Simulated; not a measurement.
## Effect of non-magnetic on CaNi5

Base system: CaNi$_{5}$ (space group P6/mmm, No. 191; a = 4.846 Å, c = 3.877 Å; ferromagnetic; a cell from a computed database, its experimental status unchecked).

Perturbation: the non-magnetic state is imposed and the cell is relaxed again.

Calculations: PBEsol (PAW, no spin-orbit coupling). k-mesh 11×11×12 (Γ-centred); smearing 0.05 eV (Fermi–Dirac).

| quantity | base | changed | shift |
|---|---|---|---|
| volume per atom | 13.14 Å³ | 13.07 Å³ | -0.07 Å³ |
| lattice parameter a | 9.158 bohr | 9.150 bohr | -0.0086 bohr |
| space group (of the atoms, moments ignored) | P6/mmm (No. 191) | P6/mmm (No. 191) | – |
| shortest interatomic distance | 4.518 bohr | 4.506 bohr | -0.012 bohr |
| energy relative to the base (σ→0) (rounded to 0.01 eV) | 0.00 eV/atom | 0.00 eV/atom | 0.00 eV/atom |
| band gap | zero | zero | – |

Final structure:

```yaml
crystal:
  lattice:
    - [4.84173, 0.00000, 0.00000]
    - [-2.42087, 4.19306, 0.00000]
    - [0.00000, 0.00000, 3.86410]
  atoms:
    - { symbol: Ca, position: [0.00000, 0.00000, 0.00000] }
    - { symbol: Ni, position: [0.50000, 0.00000, 0.50000] }
    - { symbol: Ni, position: [0.50000, 0.50000, 0.50000] }
    - { symbol: Ni, position: [0.00000, 0.50000, 0.50000] }
    - { symbol: Ni, position: [0.33333, 0.66667, 0.00000] }
    - { symbol: Ni, position: [0.66667, 0.33333, 0.00000] }
```

Cost of the whole job for the changed cell (relaxation, final SCF and bands): very roughly 4 core-minutes.

Other magnetic orders, which the real material may have, were not ruled out. Whether these cells are dynamically stable was not tested. Spin-polarised in the final run: base; the other runs are not. At this level the ferromagnetic state, with a total moment of 1.98 μB per cell, lies slightly below the non-magnetic one, by less than the rounding of the energies in the table.
